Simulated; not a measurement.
**Pd under a change: biaxial strain +1.50 %, plane normal [001], relaxed out of plane**

Take Pd in the fcc (Cu type) structure (space group Fm-3m, No. 225; a = 3.945 Å; relaxed with 0.1 eV smearing) as the base. Axes: x, y, z lie along the cube axes.

The change: tensile biaxial strain of 1.50 % in the plane normal to [001], as in epitaxy on a mismatched substrate; the out-of-plane cell vector and the atoms relax.

Computed with PBE/PAW, no spin-orbit coupling. Γ-centred 29×29×29 mesh, Fermi–Dirac width 0.1 eV.

The volume per atom goes up by 0.113 Å³ (15.35 Å³ → 15.47 Å³) and the space group goes from Fm-3m (No. 225) to I4/mmm (No. 139). The shortest interatomic distance drops by 0.010 Å to 2.780 Å and the energy goes up by 2.6 meV/atom. The band gap stays zero and the out-of-plane strain amounts to -2.22 %. The ratio −ε⊥/ε∥ is 1.48 and the mean in-plane stress (compression positive) is -1.7 GPa.

Final structure (turned so that z lies along the plane normal):

```xyz
1
Lattice="2.8317 0.0000 0.0000 0.0000 2.8317 0.0000 1.4159 -1.4159 1.9289" Properties=species:S:1:pos:R:3 pbc="T T T"
Pd     0.0000     0.0000     0.0000
```

No phonon test of stability was made. All final runs are without spin polarisation.
